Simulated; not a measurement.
Consider a periodic stack without vacuum, fcc Al (1 1 1) on tetragonal PbTiO3 (1 0 0) (film strained to the substrate, faces as cut): substrate slab Pb9Ti12O33, film Al32, surface cells [[0, -1], [3, -1]] and [[-2, 1], [-2, -3]], film strained by -3.4 and +0.7 %, faces OTi/OTi and Al/Al as cut (like faces can put a slab off its formula). Its start:

```
CELL_PARAMETERS angstrom
      4.78096     0.00000    -0.01539
      4.78096    11.51689     0.00346
      0.72062     3.23785    23.68992
ATOMIC_POSITIONS crystal
  Pb 0.99759 0.95673 0.13443
  Pb 0.64846 0.30733 0.13501
  Pb 0.33530 0.63476 0.12736
  Ti 0.28164 0.15441 0.05987
  Ti 0.95876 0.49124 0.05710
  Ti 0.63167 0.81838 0.05678
  O  0.65296 0.15843 0.04769
  O  0.32958 0.47794 0.07004
  O  0.98433 0.82366 0.06913
  O  0.23359 0.13027 0.13527
  O  0.85014 0.45531 0.13482
  O  0.49737 0.81074 0.13465
  O  0.34443 0.99448 0.04458
  O  0.01364 0.32184 0.04525
  O  0.70784 0.65471 0.05762
  Pb 0.04063 0.92216 0.29711
  Pb 0.70666 0.25229 0.29627
  Pb 0.38472 0.58562 0.29630
  Ti 0.31333 0.10783 0.21864
  Ti 0.97462 0.44189 0.21505
  Ti 0.63806 0.77678 0.21542
  O  0.68242 0.10509 0.22101
  O  0.34667 0.43719 0.21187
  O  0.99742 0.78443 0.21271
  O  0.21708 0.08541 0.29850
  O  0.88392 0.42113 0.29562
  O  0.55094 0.75101 0.29662
  O  0.35874 0.94312 0.21798
  O  0.03801 0.27324 0.21689
  O  0.71108 0.61028 0.21339
  Pb 0.05975 0.86667 0.46410
  Pb 0.73036 0.20651 0.45574
  Pb 0.37954 0.54451 0.46211
  Ti 0.33846 0.06246 0.37847
  Ti 0.00204 0.39678 0.37641
  Ti 0.66671 0.72959 0.37687
  O  0.69875 0.06889 0.37974
  O  0.37155 0.39358 0.37666
  O  0.03670 0.72476 0.37962
  O  0.24511 0.05185 0.46015
  O  0.93926 0.36232 0.45921
  O  0.54916 0.70569 0.45665
  O  0.40653 0.89721 0.37915
  O  0.04547 0.23080 0.37655
  O  0.72712 0.56053 0.37778
  Ti 0.35878 0.01123 0.53790
  Ti 0.01170 0.35825 0.53608
  Ti 0.69878 0.68419 0.53419
  O  0.73054 0.02030 0.54277
  O  0.40620 0.34623 0.54191
  O  0.05812 0.68849 0.52127
  O  0.43511 0.85044 0.53744
  O  0.10364 0.18001 0.55236
  O  0.76909 0.51709 0.53836
  Al 0.02962 0.76539 0.65564
  Al 0.28081 0.51989 0.66049
  Al 0.65399 0.64253 0.65197
  Al 0.91770 0.39142 0.65828
  Al 0.07052 0.16001 0.62994
  Al 0.49724 0.31549 0.61886
  Al 0.80960 0.00222 0.62056
  Al 0.40415 0.89504 0.65304
  Al 0.12660 0.00788 0.74376
  Al 0.38333 0.74704 0.74909
  Al 0.74660 0.88927 0.74584
  Al 0.00484 0.61508 0.75344
  Al 0.28197 0.34946 0.75830
  Al 0.64117 0.48725 0.75445
  Al 0.90014 0.23814 0.74950
  Al 0.51307 0.13825 0.70588
  Al 0.24078 0.20852 0.88188
  Al 0.46226 0.98489 0.84393
  Al 0.84032 0.10420 0.84494
  Al 0.10490 0.85275 0.84224
  Al 0.36321 0.59557 0.84678
  Al 0.73656 0.72647 0.84382
  Al 0.99314 0.45946 0.85229
  Al 0.62318 0.33617 0.85432
  Al 0.34518 0.45160 0.94548
  Al 0.68175 0.17951 0.96771
  Al 0.95055 0.34019 0.96765
  Al 0.27028 0.03013 0.96729
  Al 0.48424 0.81613 0.93957
  Al 0.85537 0.94676 0.93925
  Al 0.10181 0.69975 0.94304
  Al 0.71957 0.57774 0.94340
```

The start was prepared with a machine-learned potential, and the result is one local minimum, with the in-plane cell held and forces under 0.04 eV/Å; the film can end far from its bulk form.

These are PBE (plane waves to 420 eV, PAW) values and carry that method's errors. PBE makes PbTiO3 far too tetragonal: the substrate's long axis, in the interface plane here, is 4.78 Å against 3.84 Å for the short one, so the film's match and strain differ from those on the real crystal. Spin–orbit coupling is left out; the runs are not spin-polarised. Its k-point mesh 6×3×1, Fermi–Dirac width 0.05 eV.

### Question
Predict the relaxed interface.

### Answer
The period comes out as 23.76 Å and the gaps between the outermost planes at the two interfaces is 1.78 and 1.79 Å. The Al–Ti contacts across the interfaces within 1.22 times the sum of covalent radii is 17, mean 3.01 Å and the Al–O contacts across the interfaces within 1.22 times the sum of covalent radii is 7, mean 1.91 Å.
